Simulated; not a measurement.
# By hand: energy of configuration A over configuration B

We look at the energy of configuration A over configuration B. The value is E(A) − E(B).

A: a supercell of 72 sites of AlN (wurtzite, P6₃mc) with B off the lattice sites (1 N at 1.35 Å); an odd number of electrons; spin state with PBE: net moment 1.0 μB a cell.

B: a supercell of 72 sites of AlN (wurtzite, P6₃mc) with B off the lattice sites (3 N at 1.70 Å and 3 Al at 2.23 Å); partly filled levels (a metallic host or states in the gap) with PBE; an odd number of electrons; spin state with PBE: net moment 0.6 μB a cell.

Method: PAW, neutral cells at 0 K with nuclei at rest, on structures from PBE. The program runs with its default PAW set. Other levels take these structures. The lattices are those relaxed with PBE, so at other levels the solids can be strained, which adds to the spread. Larger cells are relaxed from a start prepared with the learned potential CHGNet, on a coarser mesh till forces fall under 0.03 eV/Å, which some starts already meet. A dispersion term (D3(BJ), or D4 for r2SCAN) was computed beside these levels and is taken off wherever the name lacks it. The PAW files were made for PBE and serve at the other functionals too. Space groups of crystals are read within 0.01 Å. No search over spin orders was made beyond those shown. Cell A has symmetry Cm within 0.02 Å and got no random move, so less symmetric positions, which may lie lower, weren't tried. Cell B has symmetry P3m1 within 0.02 Å and got no random move, so less symmetric positions, which may lie lower, weren't tried.

Total energies of the cells in eV, at zero smearing width. They compare only within one column; the weights balance every element.

```json
[
 {"cell": "A: AlN:B_i", "atoms": "73", "weight": "+1", "PBE": "-33422.89944", "PBEsol": "-32761.05843"},
 {"cell": "B: AlN:B_i", "atoms": "73", "weight": "−1", "PBE": "-33421.46155", "PBEsol": "-32759.81460"}
]
```

PBE: (-33422.89944) − (-33421.46155) = -1.438 eV.

PBEsol: (-32761.05843) − (-32759.81460) = -1.244 eV.

What follows from the PBE value: With equal degeneracies and no entropy terms, the ratio of A to B in equilibrium is exp(−ΔE/k_BT) with ΔE = -1.438 eV: 1.4×10^24 at 300 K and 1.8×10^7 at 1000 K.
